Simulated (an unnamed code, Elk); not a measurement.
An unnamed-code input for a self-consistent single point of WC (P-6m2, 2 atoms in the cell) (DFT, PBE, plane waves, PAW files):

Unnamed-code input:
```yaml
crystal:
  lattice:
    - [2.849398, 0.000000, 0.000000]
    - [-1.424699, 2.467651, 0.000000]
    - [0.000000, 0.000000, 2.774025]
  atoms:
    - { symbol: W, position: [0.000000, 0.000000, 0.000000] }
    - { symbol: C, position: [0.666667, 0.333333, 0.500000] }
kpoints:
  mp_grid: { grid: [13, 13, 12] }
hamiltonian:
  xc: pbe
  pseudopotentials: { paw: { folder: ./paw }, kind: paw }
scf:
  occupations: { method: fermi_dirac, width: 0.136 }
output:
  forces: true
  eigenvalues: true
  stress: true
```

Give the Elk input for the same structure, mesh, smearing and functional.

This is the input that was run; spellings and numerical settings could be chosen otherwise.

```
tasks
  0

xctype
  20

rgkmax
  8.0

gmaxvr
  14.0

nxlo
  2

lorbcnd
  .true.

rmtscf
  0.84

lmaxi
  3

swidth
  0.00499791

maxscl
  100

scale
  1.889726125

avec
    2.8493979691    0.0000000072    0.0000000000
   -1.4246989908    2.4676510232    0.0000000000
    0.0000000000    0.0000000000    2.7740250000

atoms
  2
  'W.in'
  1
  0.0000000000  0.0000000000  0.0000000000    0.0 0.0 0.0
  'C.in'
  1
  0.6666666667  0.3333333333  0.5000000000    0.0 0.0 0.0

ngridk
  13 13 12
```

Basis settings and potentials, where a program has them, do not carry over. This input uses DFT, PBE, all-electron FP-LAPW, Elk's shipped species files, APW+lo basis with extra local orbitals.

The starting cell comes from a database of computed structures (which also holds hypothetical and non-ambient phases and stackings), without a prior relaxation at this level. Its lattice was rescaled by a random factor within 2.5 % of one. For this run, on top of that: lattice scaled by 0.98.
